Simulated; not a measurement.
# BeTe: response to strain

Take BeTe in the zinc blende structure (space group F-43m, No. 216; a = 5.554 Å) as the base. Axes: x, y, z lie along the cube axes.

Strains are applied to the cell and any free atomic positions relax; under biaxial strain the out-of-plane vector relaxes too.

The values are results of Kohn–Sham DFT with the LDA functional, run with PAW and 420 eV plane waves, no SOC, not measurements.

Candidates:
(a) biaxial strain −0.83 %, plane normal [111], relaxed out of plane
(b) biaxial strain +2.08 %, plane normal [111], relaxed out of plane
(c) biaxial strain +1.67 %, plane normal [111], relaxed out of plane
(d) biaxial strain +0.83 %, plane normal [111], relaxed out of plane
(e) biaxial strain −0.42 %, plane normal [111], relaxed out of plane

Notes on the quantities. in-plane stress: mean in-plane stress (compression positive).

### Question
Order them by in-plane stress, lowest first.

### Answer
(b) biaxial strain +2.08 %, plane normal [111], relaxed out of plane (-2.9 GPa), (c) biaxial strain +1.67 %, plane normal [111], relaxed out of plane (-2.4 GPa), (d) biaxial strain +0.83 %, plane normal [111], relaxed out of plane (-1.2 GPa), (e) biaxial strain −0.42 %, plane normal [111], relaxed out of plane (+0.7 GPa), (a) biaxial strain −0.83 %, plane normal [111], relaxed out of plane (+1.3 GPa)

Whether these cells are dynamically stable was not tested.
